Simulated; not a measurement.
Nb_As in NbAs (I4_1md) (start: the As site; 72-site cell, 4×4×3 shifted sampling), charge 0. These are PBE, PAW (plane waves to 420 eV) values and carry that method's errors.

* **total energy of the defect cell**: -338445.1343 eV
* **total energy of the perfect cell**: -338753.0102 eV (not quite at rest in this cell, so the formation energy is approximate)
* **μ(As) in rhombohedral As, atoms added −1**: -4856.1362 eV
* **μ(Nb) in bcc Nb, atoms added +1**: -4552.2822 eV
* **Δμ(As), As-rich**: 0.000 eV
* **Δμ(Nb), As-rich**: -1.385 eV

Problem. Work out the formation energy.

Solution. E_f = E(defect) − E(perfect) − Σ n μ = 307.876 − (302.469) = 5.41 eV.
